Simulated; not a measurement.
Structure of amorphous Si₂₄O₃₆N₈ (periodic cell): The frame is taken from the quench, at a set temperature of 300 K (mean kinetic temperature of the stretch 339 K), run with the CHGNet potential and a short-range wall. O and N atoms were pushed apart under 1.9 Å during the dynamics, to hinder bonds among them. The volume is set by the preparation, not predicted. It is a model cell: composition and starting density were chosen by hand, and all elements were melted together. Levels lie close to the Fermi energy in this frame, and no moments were tried. The stretch lasted under a few ps.

```xyz
68
Lattice="9.8537 0.0000 0.0000 0.0000 9.8537 0.0000 0.0000 0.0000 9.8537" Properties=species:S:1:pos:R:3 pbc="T T T"
Si     0.2683     5.1050     4.2449
Si     3.1884     5.5897     6.0732
Si     0.5636     6.1579     0.3480
Si     5.8328     5.7299     4.2809
Si     8.2061     4.2432     6.5561
Si     6.7874     9.4062     7.7681
Si     3.1035     4.8498     0.8730
Si     3.1536     3.4700     8.0935
Si     8.6857     1.7274     7.6104
Si     2.6381     7.5268     8.4639
Si     5.8313     0.6143     1.9993
Si     1.0978     9.6567     6.7705
Si     9.1899     9.3512     4.4515
Si     8.2244     4.0283     9.6172
Si     8.1960     8.3686     0.3908
Si     6.3914     0.2702     5.0362
Si     9.5440     0.6448     1.8689
Si     5.2015     8.4375     0.1177
Si     2.0366     0.3133     4.0684
Si     0.7944     2.9358     0.1266
Si     5.9017     2.3836     6.8939
Si     5.8159     3.7156     1.9300
Si     1.7922     2.7384     2.7010
Si     1.1833     7.5890     4.6209
O      6.6227     3.7731     6.3121
O      9.8309     0.5480     7.6691
O      9.0941     2.9003     6.5586
O      2.6541     4.1614     6.6770
O      5.3760     1.3849     5.6882
O      8.0572     8.6353     8.5581
O      5.3564     2.1793     1.8944
O      4.4196     5.5010     5.0668
O      6.1320     4.2519     3.5035
O      6.5832     8.9627     6.2087
O      1.9836     5.9631     1.3019
O      3.7816     7.5201     9.6292
O      9.5688     9.1660     0.9046
O      8.0255     4.8009     8.1737
O      2.8081     1.4851     3.2801
O      5.3382     9.1437     8.4569
O      8.8568     2.4599     9.1643
O      2.3870     8.5348     4.0264
O      4.6208     2.6593     7.8703
O      8.0874     0.6083     4.9030
O      2.0244     8.8960     7.8971
O      1.2930     6.6933     8.7748
O      8.9104     5.1823     5.3960
O      4.7681     9.5107     1.2912
O      1.9650     0.7575     5.7377
O      1.8965     2.5580     8.7427
O      3.3912     6.8183     7.1245
O      3.4620     4.7131     9.1151
O      7.0207     3.9768     0.8460
O      2.8608     3.3731     1.6137
O      4.6397     4.8646     1.4943
O      6.5987     7.6990     0.5863
O      9.0018     6.8543     0.6083
O      1.8775     6.1749     5.2000
O      0.1605     6.6357     3.6175
O      5.8498     0.0837     3.5060
N      0.0060     4.4884     0.4153
N      0.2469     8.5597     5.6845
N      0.4435     0.2515     3.4724
N      7.2855     0.1647     1.1742
N      0.8801     1.8700     1.4402
N      7.8952     1.2474     1.9291
N      1.0274     3.7997     3.7334
N      7.0670     1.2921     7.6555
```

Computed with PBE, scalar-relativistic without spin-orbit coupling (plane waves to 420 eV, PAW). Sampling: the zone centre alone; Fermi-Dirac width 0.02 eV; no spin polarisation. One k-point is coarse where levels lie close to the Fermi energy, as here: forces can move by some tenths of an eV/Å on a denser mesh.

**Question.** What static pressure (without the ions' kinetic part) does the frame have on this sampling and cutoff?

**Answer.** -1.34 GPa

**Question.** Which atoms bear the largest forces, and how large is the r.m.s. force component?

**Answer.** Si7 (3.38 eV/Å along [0.86, -0.19, 0.48]), O60 (3.00 eV/Å along [0.05, -0.27, 0.96]), Si22 (2.79 eV/Å along [-0.46, 0.80, 0.38]), N66 (2.79 eV/Å along [0.52, -0.83, -0.20]), O48 (2.65 eV/Å along [-0.71, -0.46, -0.53]), O54 (2.44 eV/Å along [-0.73, 0.46, -0.51]), N63 (2.43 eV/Å along [-0.24, 0.39, -0.89]), Si13 (2.41 eV/Å along [-1.00, 0.07, -0.02]). The r.m.s. component is 0.91 eV/Å.
